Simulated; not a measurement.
# A computed series for GaN: alloy series

The parent structure is GaN in the zinc blende structure (space group F-43m, No. 216; a = 4.498 Å).

The other end (x = 1) is InN in the zinc blende structure (space group F-43m, No. 216): 15.62 Å³/atom, gap zero; this end may not be an ambient phase.

In replaces a fraction x of Ga; each row is one arrangement (x, atoms in the cell, starting space group or random), fully relaxed.

Levels (PAW): r2SCAN (500 eV, spin-orbit coupling left out); HSE06 (420 eV, spin-orbit coupling left out).

Band gaps by level, all at the geometries relaxed with r2SCAN:

```json
[
 {"case": "base", "r2SCAN": "2.17 eV", "HSE06": "3.00 eV"},
 {"case": "x(In) = 0.25, 8 atoms, P-4m2", "r2SCAN": "1.24 eV", "HSE06": "2.01 eV"},
 {"case": "x(In) = 0.333, 6 atoms, Imm2", "r2SCAN": "1.06 eV", "HSE06": "1.82 eV"},
 {"case": "x(In) = 0.5, 8 atoms, Cm", "r2SCAN": "0.67 eV", "HSE06": "?"},
 {"case": "x(In) = 0.667, 6 atoms, Imm2", "r2SCAN": "0.35 eV", "HSE06": "1.03 eV"},
 {"case": "x(In) = 0.75, 8 atoms, Amm2", "r2SCAN": "0.14 eV", "HSE06": "0.80 eV"},
 {"case": "x(In) = 0.75, 8 atoms, Pmm2", "r2SCAN": "0.20 eV", "HSE06": "0.86 eV"},
 {"case": "x(In) = 0.75, 8 atoms, P-4m2", "r2SCAN": "0.19 eV", "HSE06": "?"}
]
```

Complete the table.


- x(In) = 0.5, 8 atoms, Cm, HSE06: 1.39 eV
- x(In) = 0.75, 8 atoms, P-4m2, HSE06: 0.85 eV

Single points use the geometry relaxed with r2SCAN. Each cell is one ordered arrangement of few atoms, which overstates ordering effects compared with a random alloy. No phonon test of stability was made. All final runs are without spin polarisation. This is not the structure that GaN has at room temperature and ambient pressure. This is not the structure that InN has at room temperature and ambient pressure. The zero or small gap of InN and In3GaN4 can change with the level of theory.
